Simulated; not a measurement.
# O on the 1x1 (100) surface of monoclinic ZrO2 (cut with top plane 2 O), one in a 1x1 cell, started at the site 'over Zr at depth 1.1 Å'

Host crystal: monoclinic ZrO2, with a band gap (PBE, scalar-relativistic without spin-orbit coupling).

Level of theory: HSE06, at the PBE geometry and the start's symmetry (plane waves to 420 eV, PAW).

Slab: 25 atoms, 9.4 Å thick at the start under the adsorbate (thin: gaps and levels are the slab's own); k 3x3x1, smearing 0.01 eV, dipole-corrected; single point; no symmetry held, on the structure that PBE left; spin-polarised, ending with about 2.0 μB a cell; orders that need a larger cell were not tried, no spin-orbit, no U, no dispersion correction. The program's check for a lower electronic state was not made. It is one chosen start, not shown to be the lowest state of the adsorbate.

```yaml
adsorption energy against ½ O2(g) at the same level: 2.12 eV
change_of_the_step_from_the_bottom_to_the_top_vacuum_level_against_the_clean_slab: 0.57 eV
height of the binding atom over the mean of the host atoms within 0.3 Å of the top one: 1.064 Å
magnetic_moment_of_the_cell: 2.00 μB
nearest_host_atoms_of_the_binding_atom: Zr at 2.11 Å, O at 2.36 Å, O at 2.36 Å
note: in the relaxation the adsorbate left its starting site by 0.5 Å
```

A negative adsorption energy means that the adsorbate is more stable on the surface than in its reference.
